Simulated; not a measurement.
# Step by step: formation energy of BeS (P4/nmm) from the elements

We look at the formation energy of BeS (P4/nmm) from the elements. Reaction: S (Fddd) + Be (hcp) → BeS (P4/nmm). A negative value means that the right-hand side lies lower. The value is per atom of the solid.

BeS (P4/nmm), 8 atoms in the computed cell, which is two conventional cells of 4 atoms stacked along c; this is a structure built by hand that this text hasn't matched to a measured one. Conventional cell: a = 3.438 Å, b = 3.438 Å, c = 5.188 Å, α = 90.00°, β = 90.00°, γ = 90.00°.

Method: PAW, neutral cells at 0 K with nuclei at rest, on structures from PBE+D3(BJ). The program runs with its default PAW set. Other levels take these structures. The lattices are those relaxed with PBE+D3(BJ), so at other levels the solids can be strained. Larger cells are relaxed from a start prepared with the learned potential CHGNet, on a coarser mesh till forces fall under 0.03 eV/Å, which some starts already meet. A dispersion term (D3(BJ), or D4 for r2SCAN) was computed beside these levels and is taken off wherever the name lacks it.

Total energies of the cells in eV, at zero smearing width. They compare only within one column; the weights balance every element.

```json
[
 {"cell": "BeS (P4/nmm)", "atoms": "8", "weight": "+8", "r2SCAN": "-4004.81336"},
 {"cell": "S (Fddd)", "atoms": "32", "weight": "−1", "r2SCAN": "-28985.86311"},
 {"cell": "Be (hcp)", "atoms": "2", "weight": "−16", "r2SCAN": "-186.65115"}
]
```

r2SCAN: 8 × (-4004.81336) − (-28985.86311) − 16 × (-186.65115) = -66.225 eV; dividing by 64 atoms gives -1.03 eV/atom.

What follows from the r2SCAN value: A formula unit of BeS has 2 atoms, so it forms with -1.0348 × 2 = -2.070 eV, or -199.7 kJ/mol at 96.485 kJ/mol per eV.
